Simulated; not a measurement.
## Pd: response to strain

Base system: Pd in the fcc (Cu type) structure (space group Fm-3m, No. 225; a = 3.943 Å). Axes: x, y, z lie along the cube axes.

Strains are applied to the cell and any free atomic positions relax; under biaxial strain the out-of-plane vector relaxes too.

Level of theory: PBE, PAW, 420 eV (without spin-orbit coupling).

Notes on the quantities. pressure: mean of the normal stresses, compression positive; energy relative to the base: free energy F.

| case | volume per atom | pressure | space group | energy relative to the base |
|---|---|---|---|---|
| base | 15.32 Å³ | 0.0 GPa | Fm-3m (No. 225) | 0 meV/atom |
| biaxial strain −0.37 %, plane normal [001], relaxed out of plane | 15.29 Å³ | (withheld) | I4/mmm (No. 139) | +0.2 meV/atom |
| biaxial strain +4.55 %, plane normal [001], relaxed out of plane | (withheld) | -1.8 GPa | I4/mmm (No. 139) | +14 meV/atom |
| isotropic strain +3.97 % | 17.22 Å³ | -14.1 GPa | Fm-3m (No. 225) | (withheld) |
| uniaxial strain ε_xx = −2.45 % | 14.95 Å³ | 4.5 GPa | I4/mmm (No. 139) | +6.0 meV/atom |
| uniaxial strain ε_xx = −0.25 % | 15.28 Å³ | 0.4 GPa | I4/mmm (No. 139) | +0.1 meV/atom |
| uniaxial strain ε_yy = +2.94 % | 15.77 Å³ | -4.4 GPa | I4/mmm (No. 139) | +7.8 meV/atom |
| uniaxial strain ε_zz = −0.66 % | 15.22 Å³ | 1.1 GPa | I4/mmm (No. 139) | +0.4 meV/atom |
| uniaxial strain ε_zz = +1.82 % | 15.60 Å³ | -2.9 GPa | I4/mmm (No. 139) | +3.1 meV/atom |
| tensor shear ε_yz = −0.94 % | 15.32 Å³ | 0.1 GPa | Immm (No. 71) | (withheld) |

Q: Some entries are withheld; estimate them.

A: 
- biaxial strain −0.37 %, plane normal [001], relaxed out of plane, pressure: 0.3 GPa
- biaxial strain +4.55 %, plane normal [001], relaxed out of plane, volume per atom: 15.53 Å³
- isotropic strain +3.97 %, energy relative to the base: +95 meV/atom
- tensor shear ε_yz = −0.94 %, energy relative to the base: +1.1 meV/atom

Without a gap, meshes like the base's 20×20×20 leave anisotropic stresses uncertain by several tenths of a GPa, and small strain energies with them. Stability against distortions was not tested. The final runs are not spin-polarised. Pd lies near a magnetic instability that expansion can trigger; it was not tested.
